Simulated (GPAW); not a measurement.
Troubleshooting GPAW: a failed run on BaMg₂ (P6_3/mmc, 12 atoms in the cell). The aim is a self-consistent single point with DFT PBEsol, plane waves, GPAW PAW datasets PBEsol (made by gpaw-setup).

Cell that was meant: a = 6.6699 Å, b = 6.6699 Å, c = 10.6020 Å, α = 90.00°, β = 90.00°, γ = 120.00°.

Part of the input:

```python

calc = GPAW(mode={'name': 'pw', 'ecut': 800},
            xc='PBEsol',
            kpoints=(5, 5, 3),
            occupations={'name': 'methfessel-paxton', 'width': 0.272, 'order': 0},
            nbands=-18,
            convergence={'density': 1e-05, 'energy': 1e-05},
```

The program printed (abridged):

```
Traceback (most recent call last):
   [... frames left out ...]
TypeError: Unknown GPAW parameter: kpoints
```

### Question
Read the log: what does the program object to, and what is the fix?

### Answer
The fault is a keyword that the program does not know. The program does not know a key of this name. To fix it, use the program's own name for the key. The program stopped before any SCF iteration.

The sound input it was made from differs as follows (other fixes are possible):
```diff
-            kpoints=(5, 5, 3),
+            kpts=(5, 5, 3),
```

With that input, the run converged in 23 iterations: free energy E − TS (from the program's reference atoms) -24.4577 eV; Fermi level (on the code's own zero) 4.59 eV; pressure -0.95 GPa; largest force (vector length) 0.008 eV/Å (DFT PBEsol, plane waves, GPAW PAW datasets PBEsol (made by gpaw-setup)).

On the sound input: the starting cell comes from a database of published, mostly measured structures (it also holds non-ambient and calculated ones), without a prior relaxation at this level.
